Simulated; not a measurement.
Start of a relaxation of Re (hexagonal close-packed start, 20-atom cell):

```
CELL_PARAMETERS angstrom
      0.00000    -4.78971     4.47358
      2.76534     4.78971     4.47358
     -5.53068     0.00000     4.47358
ATOMIC_POSITIONS crystal
  Re 0.70000 0.53333 0.01667
  Re 0.50000 0.33333 0.41667
  Re 0.10000 0.43333 0.71667
  Re 0.50000 0.83333 0.91667
  Re 0.90000 0.23333 0.11667
  Re 0.30000 0.63333 0.31667
  Re 0.70000 0.03333 0.51667
  Re 0.90000 0.73333 0.61667
  Re 0.30000 0.13333 0.81667
  Re 0.10000 0.93333 0.21667
  Re 0.10000 0.76667 0.88333
  Re 0.90000 0.56667 0.28333
  Re 0.50000 0.66667 0.58333
  Re 0.90000 0.06667 0.78333
  Re 0.30000 0.46667 0.98333
  Re 0.70000 0.86667 0.18333
  Re 0.10000 0.26667 0.38333
  Re 0.30000 0.96667 0.48333
  Re 0.70000 0.36667 0.68333
  Re 0.50000 0.16667 0.08333
```

Method: PBE (plane waves to 420 eV, PAW). No spin–orbit coupling. Its k-point mesh 6×5×5, Fermi–Dirac width 0.05 eV.

Held fixed: nothing of the cell; free forces relaxed under 0.03 eV/Å.

Problem. What does it relax into, and how much energy is released?

Solution. The energy falls by 0.031 eV, and the end is still hexagonal close-packed (space group P6_3/mmc, as at the start, to within tiny distortions). The cell only expands slightly.

```
CELL_PARAMETERS angstrom
     -0.00124    -4.80469     4.48395
      2.77712     4.80520     4.48373
     -5.55299    -0.00118     4.48422
ATOMIC_POSITIONS crystal
  Re 0.70005 0.53335 0.01660
  Re 0.50005 0.33335 0.41660
  Re 0.10005 0.43335 0.71660
  Re 0.50005 0.83335 0.91660
  Re 0.90005 0.23335 0.11660
  Re 0.30005 0.63335 0.31660
  Re 0.70005 0.03335 0.51660
  Re 0.90005 0.73335 0.61660
  Re 0.30005 0.13335 0.81660
  Re 0.10005 0.93335 0.21660
  Re 0.09995 0.76665 0.88340
  Re 0.89995 0.56665 0.28340
  Re 0.49995 0.66665 0.58340
  Re 0.89995 0.06665 0.78340
  Re 0.29995 0.46665 0.98340
  Re 0.69995 0.86665 0.18340
  Re 0.09995 0.26665 0.38340
  Re 0.29995 0.96665 0.48340
  Re 0.69995 0.36665 0.68340
  Re 0.49995 0.16665 0.08340
```
